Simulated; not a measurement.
Input:

```
LiF
1.0
    2.79022     0.00000     0.00000
    0.00000     2.79022     0.00000
    1.39511    -1.39511     2.09266
Li F
1 1
Direct
  0.00000   0.00000   0.00000
  0.50000   0.50000   0.00000
```

No spin polarisation.

Computed with PBE, no spin-orbit coupling. k-mesh 14×14×14 (Γ-centred); smearing 0.05 eV (Fermi–Dirac).

### Question
Predict the gap character, electron mass and band gap.

### Answer
```json
{
  "gap_character": "direct at Γ",
  "electron_mass": "0.88 mₑ (at Γ)",
  "band_gap": "9.03 eV"
}
```

The cells carry an imposed strain or load. Masses are band curvatures over ±0.01 Å⁻¹ around the edge. No phonon test of stability was made. The cell was made from LiF in the rock salt structure (space group Fm-3m, No. 225) by this change: biaxial strain −3.00 %, plane normal [001], relaxed out of plane.
